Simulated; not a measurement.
## LaSi2 (I4₁/amd, No. 141): properties by level of theory

```json
[
 {"level (code)": "PBEsol", "lattice constant a (Å)": "4.261", "c axis length (Å)": "13.878"},
 {"level (code)": "PBE-D3(BJ)", "lattice constant a (Å)": "4.262", "c axis length (Å)": "13.815"},
 {"level (code)": "PBE-D4", "lattice constant a (Å)": "4.267", "c axis length (Å)": "?"}
]
```

Question: Complete the blanks.

Answer: 
- PBE-D4, c axis length (Å): 13.835

The program's density-functional and Hartree–Fock values are scalar-relativistic unless marked +SOC, with PAW data made under PBE.

The computed numbers hold no vibrational or temperature effects.
